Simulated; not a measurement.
ZrO2 (P4₂/nmc, No. 137; high-temperature phase), relaxed (plane waves) with several semilocal functionals. Each gives its own volume and its own bulk modulus:

```json
[
 {"level": "LDA", "V0 (Å³/atom)": "10.785", "bulk modulus (GPa)": "205", "ln V0": "2.3782", "ln B0": "5.3230"},
 {"level": "r²SCAN+rVV10", "V0 (Å³/atom)": "11.199", "bulk modulus (GPa)": "189", "ln V0": "2.4158", "ln B0": "5.2417"},
 {"level": "PBE-D3(BJ)", "V0 (Å³/atom)": "11.289", "bulk modulus (GPa)": "171", "ln V0": "2.4238", "ln B0": "5.1417"},
 {"level": "r²SCAN", "V0 (Å³/atom)": "11.301", "bulk modulus (GPa)": "181", "ln V0": "2.4249", "ln B0": "5.1985"},
 {"level": "PBE", "V0 (Å³/atom)": "11.546", "bulk modulus (GPa)": "156", "ln V0": "2.4463", "ln B0": "5.0499"}
]
```

Problem. Fit a straight line to ln B0 against ln V0. What does it predict for PBEsol, whose volume is 11.089 Å³/atom?

Solution. With x = ln V0 and y = ln B0: means 2.41780 and 5.19096; Σ(Δx Δy) = -0.00959, Σ(Δx²) = 0.00247, so the slope is -3.88. At x = 2.4060 the line gives y = 5.19096 + (-3.88) × (2.4060 − 2.41780) = 5.2367, or 188 GPa. The run with PBEsol gives 183 GPa, -2.7 % from the line. The rows used scatter about it by up to 4.4 %, while the largest value lies 31 % above the smallest. For comparison, PBE's own equation of state has B′ = 6.4, the slope −d ln B/d ln V at a fixed functional.

The program's density-functional and Hartree–Fock values are scalar-relativistic unless marked +SOC, with PAW data made under PBE.

The program is an electronic-structure code.
